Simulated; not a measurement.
**A computed series for Mg2Ge: response to strain**

Consider Mg2Ge in the anti-fluorite structure (space group Fm-3m, No. 225; a = 6.421 Å). Axes: x, y, z lie along the cube axes.

Strains are applied to the cell and any free atomic positions relax.

Calculations: PBE (PAW; 420 eV plane waves; no spin-orbit coupling), earlier PAW set.

Candidates:
(a) uniaxial strain ε_zz = +0.44 %
(b) isotropic strain −5.76 %
(c) uniaxial strain ε_xx = −5.83 %

Notes on the quantities. energy relative to the base: free energy F.

Question: Order them by energy relative to the base, lowest first.

Answer: (a) uniaxial strain ε_zz = +0.44 % (+0.1 meV/atom), (c) uniaxial strain ε_xx = −5.83 % (+27 meV/atom), (b) isotropic strain −5.76 % (+123 meV/atom)

A case with no gap was solved on a k-mesh chosen for an insulator, which is coarse for it. Whether these cells are dynamically stable was not tested. The final runs are not spin-polarised.
